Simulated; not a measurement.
A geometry from early in the relaxation of a constructed model of the (0001) surface of hcp Ru, a pseudomorphic layer of Fe in the host's stacking (bottom of the slab: a bare face, its two planes held).

```xyz
7
Lattice="2.7214 0.0000 0.0000 -1.3607 2.3568 0.0000 0.0000 0.0000 29.5000" Properties=species:S:1:pos:R:3 pbc="T T T"
Ru     1.3607     0.7856     8.1649
Ru     0.0000     1.5712    10.3115
Ru     1.3607     0.7856    12.4582
Ru     0.0000     1.5712    14.6465
Ru     1.3607     0.7856    16.8261
Ru     0.0000     1.5712    18.9501
Fe     1.3607     0.7856    21.1402
```

Slab: 7 atoms, 13.2 Å thick at the start with caps and adatoms (thin: gaps and levels are the slab's own); k 16x16x1, smearing 0.1 eV, dipole-corrected; one frame; symmetry of the start imposed; spin-polarised, no spin-orbit, no U.

Q: Which of the free atoms feel forces over three tenths of the largest in PBE, and what are they? Held atoms (counted from 1): 1, 2.

A: 

```tsv
atom	Fx (eV/Å)	Fy	Fz
Fe7	0.00	0.00	-0.51
Ru6	0.00	0.00	0.25
```
